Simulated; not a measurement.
Start from PtS2 in the CdI2 type structure (space group P-3m1, No. 164; a = 3.5595 Å, c = 4.3823 Å; layers pulled much closer together than in the real crystal; relaxed with 0.1 eV smearing).

Method: DFT with PBEsol-D3(BJ), PAW potentials and a 420 eV plane-wave cutoff, spin-orbit coupling left out.

For the base:

The pressure is 0.0 GPa and the band gap is zero.

Perturbation: every lattice vector is shortened by 0.31 %, atoms relaxed at fixed cell.

Question: Estimate the effect on the energy relative to the base, pressure and band gap.

Answer: The energy grows by 0.5 meV/atom; the pressure (mean of the normal stresses, compression positive) goes from zero to 1.0 GPa; the band gap stays zero.

The cells carry an imposed strain or load. Whether these cells are dynamically stable was not tested. The final runs are not spin-polarised. This method makes c of PtS2 far too short, so the zero gap and the pressure response belong to this collapsed cell; real PtS2 is a layered semiconductor.
